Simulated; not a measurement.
Consider the following.

```
CELL_PARAMETERS angstrom
      2.18726     1.26282     6.53290
     -2.18726     1.26282     6.53290
      0.00000    -2.52564     6.53290
ATOMIC_POSITIONS crystal
  B  0.41601 0.41601 0.41601
  B  0.08399 0.08399 0.08399
  B  0.58399 0.58399 0.58399
  B  0.91601 0.91601 0.91601
  O  0.62828 0.87172 0.25000
  O  0.25000 0.62828 0.87172
  O  0.87172 0.25000 0.62828
  O  0.37172 0.12828 0.75000
  O  0.75000 0.37172 0.12828
  O  0.12828 0.75000 0.37172
```

No spin polarisation.

Computed with an electronic-structure code, PBEsol, PAW, cutoff 420 eV, no spin-orbit coupling. Γ-centred 9×9×9 mesh, Fermi–Dirac width 0.05 eV.

### Question
What is the computed space group?

### Answer
R-3c (No. 167).

### Question
Estimate the width of the top valence band.

### Answer
0.62 eV.

Swap products start from the parent's structure and symmetry; they can be hypothetical, and stability was not tested.
